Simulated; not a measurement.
YN (model structure, started from the HgO type, Fm-3m, No. 225, 6 atoms in the cell), treated with r²SCAN (plane waves, PAW).

Numerical settings: plane-wave cutoff 560 eV, 12×12×4 k mesh (along the axes of the cell as run), Fermi–Dirac smearing 0.01 eV, scalar-relativistic PAW data made under PBE.

Cell (relaxed at this level):

```xyz
6
Lattice="3.4617 0.0000 0.0000 -1.7308 2.9979 0.0000 0.0000 0.0000 8.4793" Properties=species:S:1:pos:R:3 pbc="T T T"
Y      0.5769     0.9993     4.2396
Y      2.3078     0.0000     7.0661
Y     -1.1539     1.9986     1.4132
N      0.5770     0.9993     0.0000
N      2.3078     0.0000     2.8264
N     -1.1539     1.9986     5.6529
```

Question: Estimate the band gap, smallest direct gap on the k points sampled and direct gap at Γ that the calculation returns.

Answer: 
* **band gap**: 0.58 eV
* **smallest direct gap on the k points sampled**: 0.98 eV
* **direct gap at Γ**: 3.55 eV

Spin–orbit coupling is not included.

Computed values are for the static lattice.

Cost on a shared machine: around 21 core-seconds (rough).

A model structure was made by putting elements into a prototype or built by hand; here it ended with the formula and space group of a phase in our tables.
